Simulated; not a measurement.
Start from CeO2 in the CdI2 type structure (space group P-3m1, No. 164; a = 3.5673 Å, c = 4.3343 Å; a hypothetical phase, not in the database extracts checked).

Method: PBEsol-D3(BJ), PAW, 420 eV (without spin-orbit coupling).

Base values:

The shortest interatomic distance is 2.245 Å. The band gap comes out as 2.30 eV.

One thing is altered: the layers are restacked (one layer a cell, next layer shifted by a/√3 one way, start R-3m; a/√3 is a third of the long diagonal of a hexagonal layer's cell, and shifts in brackets are in units of the in-plane vectors) and relaxed.

Starting cell:

```xyz
3
Lattice="-1.7837 -3.0894 0.0000 -3.5673 0.0000 0.0000 -1.7837 -1.0298 -4.3343" Properties=species:S:1:pos:R:3 pbc="T T T"
O     -1.7837    -1.0298     0.0000
Ce    -1.7837    -1.0298    -3.4408
O     -5.3510    -3.0894    -2.5474
```

### Question
What happens to the shortest interatomic distance?

### Answer
The shortest interatomic distance goes up by 0.080 Å (2.245 Å → 2.325 Å). The restacked cell does not stay layered: it relaxes into the cubic fluorite structure (Fm-3m), where each Ce has eight O neighbours instead of six.

### Question
Predict the new band gap.

### Answer
The band gap drops by 0.265 eV (2.30 eV → 2.03 eV).

### Question
What happens to the energy relative to the base?

### Answer
The energy decreases by 0.377 eV/atom.

### Question
Predict the new gap character.

### Answer
The gap character (in this cell's own zone, which can be folded) is indirect, a point along ⟨110⟩, about 0.9 Å⁻¹ from Γ → L.

Whether these cells are dynamically stable was not tested. Starting moments died away, wholly or in part, for the base; another magnetic solution may exist. All final runs are without spin polarisation. k-point labels follow each cell's own Brillouin zone.
